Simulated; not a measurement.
## A computed series for HfO2: response to strain

The reference is HfO2 in the fluorite structure (space group Fm-3m, No. 225; a = 5.0438 Å). Axes: x, y, z lie along the cube axes.

Strains are applied to the cell and any free atomic positions relax; under biaxial strain the out-of-plane vector relaxes too.

Calculations: PBEsol/PAW, spin-orbit coupling left out.

Notes on the quantities. energy relative to the base: free energy F.

| biaxial strain, plane normal [001], relaxed out of plane (%) | energy relative to the base (meV/atom) |
|---|---|
| -3 | 41.0 |
| -2.5 | 28.2 |
| -2 | ? |
| -1.5 | 10.0 |
| -1 | 4.4 |
| -0.5 | 1.1 |
| 0 | 0.0 |

**Question.** Fit ΔE = Aε² + Bε³ (ε in %) to the rows shown and predict the withheld row.

**Answer.** Least squares on the printed values gives A = 4.32 and B = -0.078 meV/atom (largest residual 0.0 meV/atom); this predicts 17.9 meV/atom, and the run gives 17.9 meV/atom, in agreement.

No phonon test of stability was made. This is not the structure that HfO2 has at room temperature and ambient pressure.
